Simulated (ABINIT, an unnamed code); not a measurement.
An unnamed-code input for a self-consistent single point of InBi (P4/nmm, 4 atoms in the cell) (DFT, PBEsol, plane waves, PAW files made with PBE):

Unnamed-code input:
```yaml
crystal:
  lattice:
    - [4.751003, 0.000000, 0.000000]
    - [0.000000, 4.751003, 0.000000]
    - [0.000000, 0.000000, 5.052326]
  atoms:
    - { symbol: In, position: [0.500000, 0.500000, 0.000000] }
    - { symbol: In, position: [0.000000, 0.000000, 0.000000] }
    - { symbol: Bi, position: [0.500000, 0.000000, 0.360010] }
    - { symbol: Bi, position: [0.000000, 0.500000, 0.639990] }
kpoints:
  mp_grid: { grid: [5, 5, 5] }
hamiltonian:
  xc: pbesol
  pseudopotentials: { paw: { folder: ./paw }, kind: paw }
scf:
  occupations: { method: gaussian, width: 0.272 }
output:
  forces: true
  eigenvalues: true
  stress: true
```

Problem. Translate this input to ABINIT.

Solution. One input that does it (others would too):

```
# InBi, JTH v2.0 PBE PAW
pp_dirpath "./"
pseudos "In.GGA_PBE-JTH.xml, Bi.GGA_PBE-JTH.xml"
acell 8.9780944873 8.9780944873 9.5475124323
rprim
         1.0000000000    0.0000000000    0.0000000000
         0.0000000000    1.0000000000    0.0000000000
         0.0000000000    0.0000000000    1.0000000000
natom 4
ntypat 2
znucl 49 83
typat 1 1 2 2
xcart
         4.4890472436    4.4890472436    0.0000000000
         0.0000000000    0.0000000000    0.0000000000
         4.4890472436    0.0000000000    3.4371999508
         0.0000000000    4.4890472436    6.1103124816
ecut 20 Ha
pawecutdg 40 Ha
pawxcdev 0
ixc -116133
occopt 7
tsmear 0.272 eV
nband 36
kptopt 1
ngkpt 5 5 5
nshiftk 1
shiftk 0 0 0
nstep 100
tolvrs 1.0e-12
prtwf 0
prtden 0
```

Basis settings and potentials, where a program has them, do not carry over. This input uses DFT, PBEsol, plane waves, PAW (JTH v2.0 PBE PAW, files made for PBE).

The starting cell comes from a database of computed structures (which also holds hypothetical and non-ambient phases and stackings), without a prior relaxation at this level. Its lattice was rescaled by a random factor within 2.5 % of one. For this run, on top of that: lattice scaled by 0.98.
